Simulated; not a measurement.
Migration barriers of vacancies in metallic hosts: PBE bands (plane waves to 420 eV, PAW, climbing-image NEB) beside the CHGNet universal potential on its own band (it has no charge state). Forward barriers of single hops from the lowest site run, static nuclei, no finite-size correction. The rows are a random draw from the bands that converged and passed our checks of state and shape. Saddle orders were checked for a part of the study's bands only and are not shown. Vacancies start on their lattice site; split forms were not set up. Spin-orbit coupling is left out. Several of the PBE meshes are coarse for metals, so small differences between the two methods may come from the mesh.

```csv
Defect,Route,"Hop (Å), direction in the unit cell","End over start, densest mesh run (eV)",Cell and PBE mesh,CHGNet k-points,PBE (eV),CHGNet (eV)
"Mo vacancy in bcc Mo, charge 0",a nearby Mo jumps into the vacancy,"2.70 along (-0.49, -0.49, 0.49)",0.00,"36 sites, 2×2×3 shifted",none,1.20,0.60
"Be vacancy in hcp Be, charge 0",a nearby Be jumps into the vacancy,"2.16 along (0.65, 0.32, 0.49)",0.00,"36 sites, 5×5×4 shifted along c",none,0.86,[?]
"Ru vacancy in hcp Ru, charge 0",a nearby Ru jumps into the vacancy,"2.61 along (0.64, 0.32, 0.50)",0.00,"36 sites, 2×2×2 shifted along c",none,2.36,0.78
"W vacancy in bcc W, charge 0",a nearby W jumps into the vacancy,"2.69 along (-0.49, -0.49, 0.48)",0.00,"36 sites, 2×2×3 shifted",none,1.57,0.87
"V vacancy in bcc V, charge 0",a nearby V jumps into the vacancy,"2.37 along (-0.45, -0.45, 0.46)",0.00,"36 sites, 2×2×3 shifted",none,0.48,[?]
"Li vacancy in bcc Li, charge 0",a second-neighbour Li jumps into the vacancy (not the shorter nearest-neighbour hop),"3.67 along (-1.07, 0.00, 0.00)",0.00,"54 sites, 3×3×3 shifted",none,0.18,0.51
"Al vacancy in fcc Al, charge 0",a nearby Al jumps into the vacancy,"2.78 along (0.00, 0.49, -0.49)",0.00,"32 sites, 4×4×4 shifted",none,0.59,0.21
"Cu vacancy in fcc Cu, charge 0",a nearby Cu jumps into the vacancy,"2.52 along (0.00, 0.49, -0.49)",0.00,"32 sites, 2×2×2 shifted",none,0.61,0.56
```

Task: Fill in the missing entries.

Result: 
- Be vacancy in hcp Be, charge 0, CHGNet (eV): 0.41
- V vacancy in bcc V, charge 0, CHGNet (eV): 0.62
